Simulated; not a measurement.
```yaml
crystal:
  lattice:
    - [4.60424, 0.00000, 0.00000]
    - [-2.30212, 3.98739, 0.00000]
    - [0.00000, 0.00000, 22.53285]
  atoms:
    - { symbol: Mg, position: [0.00000, 0.00000, 0.00011] }
    - { symbol: Te, position: [0.00000, 0.00000, 0.12524] }
    - { symbol: Mg, position: [0.66667, 0.33333, 0.16647] }
    - { symbol: Te, position: [0.66667, 0.33333, 0.29163] }
    - { symbol: Mg, position: [0.33333, 0.66667, 0.33320] }
    - { symbol: Te, position: [0.33333, 0.66667, 0.45835] }
    - { symbol: Mg, position: [0.00000, 0.00000, 0.50011] }
    - { symbol: Te, position: [0.00000, 0.00000, 0.62524] }
    - { symbol: Mg, position: [0.33333, 0.66667, 0.66647] }
    - { symbol: Te, position: [0.33333, 0.66667, 0.79163] }
    - { symbol: Mg, position: [0.66667, 0.33333, 0.83320] }
    - { symbol: Te, position: [0.66667, 0.33333, 0.95835] }
```

Levels used, each named beside its values: PBE (plane waves to 420 eV, PAW); HSE06 (plane waves to 420 eV, PAW). Geometries and values that name no level are of the first. Spin–orbit coupling is left out; with elements this heavy it can move edges by tenths of an eV. Its k-point mesh 9×9×2, Fermi–Dirac width 0.01 eV. HSE06 ran on meshes of its own (6×6×1); its edges and gaps are taken over the mesh and over extra points off it, mostly where PBE has its edges.

Q: Which polytype is this, and how does it compare with the cubic form?

A: MgTe 6H (hcchcc), stacking ACBABC, hexagonality 33 %, space group P6_3mc (a stacking that need not occur in nature); -0.4 meV/atom against 3C, layer spacing over a = 0.8157 (ideal 0.8165), PBE gap 2.34 eV, HSE06 gap 3.19 eV.
